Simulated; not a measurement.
Adsorption energy and surface dipole of H on the 1x1 (110) surface of zinc-blende GaAs (cut with top plane As + Ga), one in a 2x1 cell, started at the site 'top As', worked from the runs' numbers; total energies count from the potentials' own zero.

All values below come from RPBE, at the PBE geometry (plane waves to 420 eV, PAW).

Set-up: 21 atoms, 8.6 Å thick at the start under the adsorbate (thin: gaps and levels are the slab's own); mesh 3x4x1; 0.01 eV smearing; dipole correction on; single point; on the structure that PBE left under its start's symmetry; spin-polarised, ending with about 0.7 μB a cell, a value that depends on the mesh; orders that need a larger cell were not tried, no spin-orbit, no U, no dispersion correction. The slab shows no gap on its mesh. The program's check for a lower electronic state was not made.

```tsv
quantity	value
slab with the adsorbate	-86525.652 eV
clean slab, same cell and mesh	-86510.509 eV
reference, ½ H2(g)	-16.036 eV
area of the cell	46.69 Å²
change of the step from the bottom to the top vacuum level	-0.541 eV
```

Task: What is the adsorption energy against this reference?

Result: E(slab + adsorbate) − E(slab) − E(reference) = 0.89 eV, so in this state the adsorbate is less stable than in the reference, at a coverage of 2.14 a nm².

Task: What dipole does adsorption add to the slab along the outward normal (Helmholtz relation, ε₀ = 0.005526 e/(V·Å))?

Result: p = −ε₀·A·ΔV = 0.140 e·Å = 0.67 D; its positive end points to the vacuum, which lowers the vacuum level.
